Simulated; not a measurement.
**Monolayer 1T HfS2 under -4 % biaxial strain**

The numbers are results of HSE06, at the PBE geometry (plane waves to 420 eV, PAW), not measurements.

Slab: 3 atoms; k 6x6x1, smearing 0.025 eV, dipole-corrected; single point; on the structure that PBE left under its start's symmetry; no spin, no spin-orbit, no U.

```yaml
gap_of_the_slab_on_its_k_mesh: 1.53 eV
highest_filled_level_below_the_top_vacuum_level: 6.66 eV
cost: around 2.4 core-minutes (rough)
```
